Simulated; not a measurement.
## Effect of 3 layers on SnS

The reference is SnS in the GeS type structure (space group Pnma, No. 62; a = 10.912 Å, b = 3.953 Å, c = 4.112 Å).

One thing is altered: a free-standing slab of 3 layers (12 atoms, 4 a layer) is cut normal to the stacking axis, with 15 Å of vacuum and the in-plane cell relaxed.

Calculations: PBEsol-D3(BJ) (PAW, without spin-orbit coupling). Settings: 8×8×1 k-points, 0.05 eV Fermi–Dirac smearing, for the changed cell.

- Layer's space group (with vacuum) = Pmn2_1 (No. 31)
- Shortest interatomic distance = 2.577 Å (base 2.611 Å)
- Band gap = 0.64 eV (base 0.30 eV)
- Gap character = indirect, Γ–Z (83 % along) → Γ
- Excess energy per area of both faces (slab less bulk energy over the cell's area: twice a surface energy) = 0.96 J/m²
- In-plane lattice parameter a = 3.974 Å (along the base's b, 3.953 Å)

Final structure:

```xyz
12
Lattice="3.9743 0.0000 0.0000 0.0000 4.0822 0.0000 0.0000 0.0000 28.8092" Properties=species:S:1:pos:R:3 pbc="T T T"
Sn     2.9807     2.3277     7.5218
S      0.9936     0.1050     7.8119
S      2.9807     2.1489    10.0927
Sn     0.9936     0.3458    10.3889
Sn     2.9807     3.7662    12.9619
S      0.9936     1.9880    13.2575
S      2.9807     4.0290    15.5517
Sn     0.9936     1.7251    15.8473
Sn     2.9807     2.3869    18.4203
S      0.9936     0.1078    18.7165
S      2.9807     2.1461    20.9973
Sn     0.9936     0.2866    21.2874
```

Cost of the whole job for the changed cell (relaxation, final SCF and bands): about 12 core-minutes (a rough figure).

The excess energy carries the mismatch between the slab's and the bulk's meshes. No phonon test of stability was made. Labels are those of the standard path for the cell's own space group.
